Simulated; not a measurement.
Cell and atoms of amorphous gallium oxide (Ga28O42): The frame is taken from the quench, at a set temperature of 300 K (mean kinetic temperature of the stretch 334 K), run with the CHGNet potential and a short-range wall. O atoms were pushed apart under 1.9 Å during the dynamics, to hinder bonds among them. The volume is set by the preparation, not predicted. It is a model cell: composition and starting density were chosen by hand, and all elements were melted together. The stretch lasted under a few ps.

```xyz
70
Lattice="9.7489 0.0000 0.0000 0.0000 9.7489 0.0000 0.0000 0.0000 9.7489" Properties=species:S:1:pos:R:3 pbc="T T T"
Ga     8.3125     5.3080     6.7927
Ga     2.0281     6.4226     7.1044
Ga     1.4468     5.6219     0.1793
Ga     5.7003     1.2602     4.5360
Ga     8.7417     7.7603     8.7437
Ga     6.2618     3.4600     7.2213
Ga     0.2393     0.8493     7.2081
Ga     6.7805     4.1716     3.8176
Ga     1.7918     1.6050     3.1133
Ga     5.1430     8.3288     0.9197
Ga     4.4823     1.8537     0.4726
Ga     1.6125     3.8789     5.4179
Ga     5.6218     7.0784     7.4675
Ga     2.2988     7.9176     2.3074
Ga     4.1178     5.9497     4.6482
Ga     1.8788     9.5540     5.1654
Ga     8.2450     1.3834     2.2792
Ga     8.3952     9.0060     4.9783
Ga     3.7701     4.2219     2.0843
Ga     4.8836     0.8777     7.4803
Ga     5.3462     8.3778     4.2753
Ga     7.1960     0.4886     9.2430
Ga     9.5990     4.0779     2.4215
Ga     0.6065     6.5034     4.3303
Ga     8.2008     7.7694     2.3541
Ga     2.9117     9.1355     8.6327
Ga     4.3888     5.2139     9.1631
Ga     8.9396     3.0471     9.1795
O      4.2104     0.1791     4.2758
O      0.0793     2.3126     2.6931
O      7.9818     4.7359     2.6432
O      8.1047     1.7958     0.5108
O      0.2400     4.3098     0.5392
O      6.9659     2.2357     3.4676
O      3.4328     7.6203     7.7424
O      8.6693     9.6046     8.1946
O      2.1847     2.2431     4.9199
O      0.9415     4.6724     3.6976
O      3.5417     7.3874     3.6025
O      2.5303     5.1850     8.5290
O      0.2716     2.5578     7.6912
O      8.6159     7.2458     4.5393
O      1.8621     9.5950     3.2057
O      0.4253     5.1830     6.3506
O      6.1896     7.8279     2.6133
O      0.7136     7.1272     8.8595
O      6.1246     1.9257     8.5019
O      7.7374     8.3650     0.5221
O      0.0686     0.4035     5.3981
O      6.6688     9.4749     5.1171
O      5.4013     6.9451     5.5766
O      5.7654     0.4857     0.9941
O      1.5310     7.6059     5.5179
O      7.2297     4.3426     5.6179
O      2.9089     5.6640     1.3145
O      8.5726     9.4779     3.0314
O      5.2926     2.1582     6.1033
O      5.0018     4.5953     3.5281
O      0.5053     7.0807     2.4210
O      1.9420     0.0596     7.0575
O      5.7603     9.0745     7.9833
O      4.9128     3.7218     0.5928
O      5.4041     6.8233     9.5880
O      5.3106     4.9943     7.5131
O      2.9469     5.1560     5.7442
O      7.7407     4.0422     8.1592
O      3.1209     2.4391     1.9410
O      7.6147     6.8440     7.4590
O      3.2206     8.5335     0.8080
O      3.5540     1.0780     8.7919
```

Method: PBE, scalar-relativistic without spin-orbit coupling (plane waves to 420 eV, PAW). Sampling: the zone centre alone; Fermi-Dirac width 0.02 eV; no spin polarisation.

Task: What static pressure (without the ions' kinetic part) does the frame have on this sampling and cutoff?

Result: -2.00 GPa

Task: Predict the force on each atom.

Result: 
```csv
atom,Fx,Fy,Fz
Ga1,0.70,-1.16,-0.41
Ga2,0.31,0.19,-0.27
Ga3,-0.44,0.71,-0.55
Ga4,0.41,0.63,-0.37
Ga5,-1.06,0.44,0.35
Ga6,-0.09,-0.58,-0.62
Ga7,-0.21,-0.12,0.39
Ga8,0.62,-0.67,0.39
Ga9,0.76,2.60,-0.21
Ga10,1.71,-0.33,0.86
Ga11,0.95,0.42,0.94
Ga12,-0.68,0.62,-0.15
Ga13,-0.19,0.65,1.08
Ga14,-0.35,-0.15,0.38
Ga15,0.55,-0.26,-0.27
Ga16,0.54,-1.36,0.08
Ga17,-0.41,-0.59,1.63
Ga18,1.10,0.62,-1.21
Ga19,0.78,-0.57,-0.26
Ga20,1.76,0.64,-0.87
Ga21,-0.60,-0.79,-0.94
Ga22,-1.25,-1.14,0.13
Ga23,-0.08,0.78,-1.34
Ga24,-0.79,-0.17,-0.23
Ga25,-0.61,0.58,-0.11
Ga26,-0.70,-2.24,-0.20
Ga27,-0.08,0.29,0.02
Ga28,1.10,1.20,-1.17
O29,0.73,-0.06,0.42
O30,0.53,-1.42,-0.12
O31,-0.67,1.21,-0.60
O32,0.80,0.33,0.02
O33,-1.02,-0.97,0.52
O34,-1.05,-0.22,0.38
O35,0.23,-0.45,-0.55
O36,0.71,0.14,-0.81
O37,-0.34,-0.84,-0.85
O38,1.56,1.29,2.01
O39,0.37,-0.54,-0.12
O40,0.85,-0.49,-0.69
O41,-0.36,0.16,1.10
O42,-0.35,-0.62,-0.57
O43,-0.43,-1.26,0.70
O44,-0.11,0.44,-0.12
O45,-0.43,0.08,0.03
O46,0.24,-0.49,0.07
O47,-0.52,0.29,-0.26
O48,1.08,-0.82,-0.35
O49,-1.35,-0.18,0.13
O50,-0.15,0.32,0.57
O51,-0.29,0.51,-0.72
O52,-0.94,-0.46,-0.41
O53,0.14,-0.03,0.11
O54,-0.35,-0.49,-0.10
O55,0.26,0.07,0.95
O56,-0.17,0.45,-0.17
O57,-0.37,-0.02,0.44
O58,-1.68,0.52,-0.03
O59,0.62,0.32,-0.44
O60,0.42,0.02,0.90
O61,-0.09,-0.42,-0.03
O62,-0.72,0.40,-0.22
O63,-0.33,-0.80,-0.98
O64,-1.25,1.05,0.99
O65,-0.66,-0.23,0.52
O66,1.50,0.64,0.55
O67,-0.27,-0.44,0.27
O68,0.57,1.14,0.67
O69,-0.22,0.67,-0.61
O70,-0.26,0.95,0.32
```
(forces in eV/Å)
